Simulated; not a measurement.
Response to strain in SrTe

Start from SrTe in the rock salt structure (space group Fm-3m, No. 225; a = 6.607 Å). Axes: x, y, z lie along the cube axes.

Strains are applied to the cell and any free atomic positions relax; under biaxial strain the out-of-plane vector relaxes too.

Calculations: PBEsol (plane waves to 420 eV, PAW, no spin-orbit coupling).

Notes on the quantities. in-plane stress: mean in-plane stress (compression positive).

| change | ratio −ε⊥/ε∥ | shortest interatomic distance | in-plane stress |
|---|---|---|---|
| base | – | 3.303 Å | – |
| biaxial strain −2.50 %, plane normal [111], relaxed out of plane | 0.92 | 3.274 Å | +1.5 GPa |
| biaxial strain −2.08 %, plane normal [111], relaxed out of plane | 0.92 | 3.279 Å | +1.3 GPa |
| biaxial strain −1.67 %, plane normal [111], relaxed out of plane | 0.93 | 3.284 Å | +1.0 GPa |
| biaxial strain −1.25 %, plane normal [111], relaxed out of plane | 0.93 | 3.289 Å | +0.7 GPa |
| biaxial strain −0.42 %, plane normal [111], relaxed out of plane | – | 3.298 Å | +0.2 GPa |
| biaxial strain +0.42 %, plane normal [111], relaxed out of plane | – | 3.308 Å | -0.2 GPa |
| biaxial strain +0.83 %, plane normal [111], relaxed out of plane | 0.93 | 3.313 Å | -0.5 GPa |
| biaxial strain +1.25 %, plane normal [111], relaxed out of plane | 0.93 | (withheld) | (withheld) |
| biaxial strain +2.08 %, plane normal [111], relaxed out of plane | 0.94 | 3.328 Å | -1.1 GPa |

Some entries are withheld; estimate them.


- biaxial strain +1.25 %, plane normal [111], relaxed out of plane, shortest interatomic distance: 3.318 Å
- biaxial strain +1.25 %, plane normal [111], relaxed out of plane, in-plane stress: -0.7 GPa

Stability against distortions was not tested.

The program is a code for electronic structure.
